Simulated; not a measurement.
Response to strain in hypothetical diamond Zn

The parent structure is Zn in the diamond structure (space group Fd-3m, No. 227; a = 5.8268 Å; a hypothetical phase, not in the database extracts checked; relaxed with 0.1 eV smearing). Axes: x, y, z lie along the cube axes.

Strains are applied to the cell and any free atomic positions relax.

Levels (PAW): PBE (420 eV, scalar-relativistic without spin-orbit coupling); PBEsol (420 eV, scalar-relativistic without spin-orbit coupling).

The base cell above is that of PBE; each level relaxes its own structures.

```csv
case,"pressure, PBE","pressure, PBEsol"
isotropic strain −1.94 %,1.8 GPa,2.4 GPa
isotropic strain −0.76 %,0.6 GPa,0.9 GPa
uniaxial strain ε_zz = +1.65 %,-0.4 GPa,-0.6 GPa
```

The two levels differ by at most about 0.6 GPa. They put the cases in the same order.

Whether these cells are dynamically stable was not tested.
